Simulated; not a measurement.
Consider SiC in the zinc blende structure (space group F-43m, No. 216; a = 4.380 Å). Axes: x, y, z lie along the cube axes.

Method: Kohn–Sham DFT with the PBE functional, run with PAW and 420 eV plane waves, no spin-orbit coupling, earlier PAW set.

A first run, uniaxial strain ε_xx = +1.05 %, gives secant values C11 ≈ 380 GPa and C12 ≈ 120 GPa from its stress. A second run applies biaxial strain +1.26 %, plane normal [001], relaxed out of plane.

Q: What does linear elasticity predict for −ε⊥/ε∥ in the second run, and what does the run give?

A: Linear elasticity: 2 C12/C11 = 0.63. The run gives 0.67; any difference comes from nonlinear terms at these strains and numerical noise.

No phonon test of stability was made.
